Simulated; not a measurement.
Consider BN in the zinc blende structure (space group F-43m, No. 216; a = 3.6241 Å). Axes: x, y, z lie along the cube axes.

All numbers come from plane-wave PAW DFT at the PBE level (unnamed code 420 eV), without spin-orbit coupling, earlier PAW set.

Before the change:

- Band gap = 4.46 eV
- Valence-band top at Γ = 0.00, 0.00, 0.00 eV
- Shortest interatomic distance = 1.569 Å

One thing is altered: the cell is stretched by 5.26 % along y with no lateral relaxation; the atoms relax in the strained cell.

**Question.** What does the calculation give for the band gap after the change?

**Answer.** The band gap decreases by 0.50 eV, from 4.46 eV to 3.96 eV.

**Question.** Predict the new valence-band top at Γ.

**Answer.** The valence-band top at Γ (three highest levels, from the VBM) changes from 0.00, 0.00, 0.00 eV to 0.00, 0.00, -0.53 eV.

**Question.** How does this affect the shortest interatomic distance?

**Answer.** The shortest interatomic distance rises by 0.028 Å, from 1.569 Å to 1.597 Å.

Stability against distortions was not tested.
